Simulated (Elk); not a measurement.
# How far to go with the k-point mesh: In (I4/mmm, 1 atom in the cell)

```
In
1.0
   -1.62987     1.62987     2.48243
    1.62987    -1.62987     2.48243
    1.62987     1.62987    -2.48243
In
1
Direct
  0.00000   0.00000   0.00000
```

Level of theory: PBE, all-electron FP-LAPW, Elk's shipped species files, APW+lo basis with extra local orbitals run with Elk.

Base settings: xctype = 20; rgkmax = 7.5; swidth = 0.00367493 Ha; ngridk = 7 7 7; gmaxvr = 14 1/bohr; nxlo = 2; lorbcnd = true; lmaxi = 3; maxscl = 100.

Only quantities that move along the ladder and can be compared are tabulated.

The starting cell has typed, rounded lattice constants, without a prior relaxation at this level. Its lattice was rescaled by up to half a per cent. Values depend on the basis (sphere radii, cutoffs, local orbitals), which need not be converged.

```csv
ngridk,free energy less the last step's (meV/atom)
2 2 2,-375.91
3 3 3,655.22
4 4 4,131.80
6 6 6,-27.52
7 7 7,6.43
9 9 9,13.16
11 11 11,1.79
12 12 12,1.32
15 15 15,0.74
18 18 18,0.84
22 22 22,0.00
```

Coarsest ngridk that holds the free energy within 5 meV/atom of the last step, with all finer ones: 11 11 11; the step before is off by 13 meV/atom.
